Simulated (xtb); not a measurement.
xtb 6.7.1, GFN1-xTB: Ca(acac)2(NH3)2, 37 atoms. The geometry is a generated start, not checked to be a minimum at this level.

run flags: --grad
method: GFN1-xTB
--acc: 1 (default)
--etemp (K): 300 (default)
basis functions: 114
valence electrons: 96

One run each on 1 thread. Values of broydamp tried: 0.02, 0.05, 0.1, 0.2, 0.4 (default), 0.6, 0.8, 1.

### Question
Predict the course of the SCC iterations along this series.

### Answer
Fewest SCC iterations, within one of each other: 0.2 with 12, 0.4 (default) with 11, 0.6 with 12, 0.8 with 12. The count rises to 20 at 0.02. All converge to one solution.

```
broydamp       SCC iterations            end
-------------  --------------  -------------
0.02                       20  same solution
0.05                       18  same solution
0.1                        14  same solution
0.2                        12  same solution
0.4 (default)              11  same solution
0.6                        12  same solution
0.8                        12  same solution
1                          14  same solution
```
